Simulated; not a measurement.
A structure of Bi2Te3 on Bi2Te3 off equilibrium:

```
CELL_PARAMETERS angstrom
      4.35602     0.00000     0.00000
     -2.17801     3.77243     0.00000
      0.00000     0.00000    35.90000
ATOMIC_POSITIONS crystal
  Te 0.33333 0.66667 0.25070
  Bi 0.66667 0.33333 0.29805
  Te 0.00000 0.00000 0.35376
  Bi 0.33333 0.66667 0.40947
  Te 0.66667 0.33333 0.45682
  Te 0.00000 0.00000 0.54318
  Bi 0.33333 0.66667 0.59053
  Te 0.66667 0.33333 0.64624
  Bi 0.00000 0.00000 0.70195
  Te 0.33333 0.66667 0.74930
```

All values below come from PBE (plane waves to 420 eV, PAW). Spin–orbit coupling is left out. Its k-point mesh 9×9×1, Fermi–Dirac width 0.01 eV. A dipole correction is on.

Q: What forces act on the atoms (eV/Å, in the order given)?

A: 
```
atom     Fx     Fy      Fz
----  -----  -----  ------
Te1   0.000  0.000  -0.365
Bi2   0.000  0.000  -0.047
Te3   0.000  0.000   0.004
Bi4   0.000  0.000  -0.033
Te5   0.000  0.000   0.399
Te6   0.000  0.000  -0.399
Bi7   0.000  0.000   0.033
Te8   0.000  0.000  -0.004
Bi9   0.000  0.000   0.047
Te10  0.000  0.000   0.365
```
